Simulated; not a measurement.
## A computed series for hypothetical CsCl type MoP: response to strain

Consider MoP in the CsCl type structure (space group Pm-3m, No. 221; a = 2.9751 Å; a hypothetical phase, not in the database extracts checked; relaxed with 0.1 eV smearing). Axes: x, y, z lie along the cube axes.

Strains are applied to the cell and any free atomic positions relax; under biaxial strain the out-of-plane vector relaxes too; under stress the whole cell relaxes.

Calculations: plane-wave PAW DFT at the PBEsol level (unnamed code 420 eV), without spin-orbit coupling.

Notes on the quantities. pressure: mean of the normal stresses, compression positive; energy relative to the base: free energy F.

| variant | pressure | energy relative to the base | volume per atom |
|---|---|---|---|
| base | 0.0 GPa | 0 meV/atom | 13.17 Å³ |
| biaxial strain −2.17 %, plane normal [001], relaxed out of plane | 8.5 GPa | +22 meV/atom | 12.77 Å³ |
| biaxial strain +1.17 %, plane normal [001], relaxed out of plane | -4.0 GPa | +5.9 meV/atom | 13.39 Å³ |
| biaxial strain +4.15 %, plane normal [111], relaxed out of plane | -10.7 GPa | +59 meV/atom | ___ |
| isotropic strain +1.48 % | ___ | +20 meV/atom | 13.76 Å³ |
| isotropic strain +3.14 % | -19.1 GPa | +83 meV/atom | 14.45 Å³ |
| isotropic strain +4.58 % | -25.1 GPa | +168 meV/atom | 15.06 Å³ |
| uniaxial strain ε_xx = −2.18 % | 6.0 GPa | +9.8 meV/atom | 12.88 Å³ |
| uniaxial strain ε_yy = −1.16 % | 3.1 GPa | +2.7 meV/atom | 13.01 Å³ |
| uniaxial stress, 2 GPa tension along z | – | +0.4 meV/atom | 13.20 Å³ |

What belongs in the blanks?


- biaxial strain +4.15 %, plane normal [111], relaxed out of plane, volume per atom: 13.89 Å³
- isotropic strain +1.48 %, pressure: -10.1 GPa

Stability under load was not tested beyond the relaxation. The final runs are not spin-polarised. An odd electron count without spin: MoP.
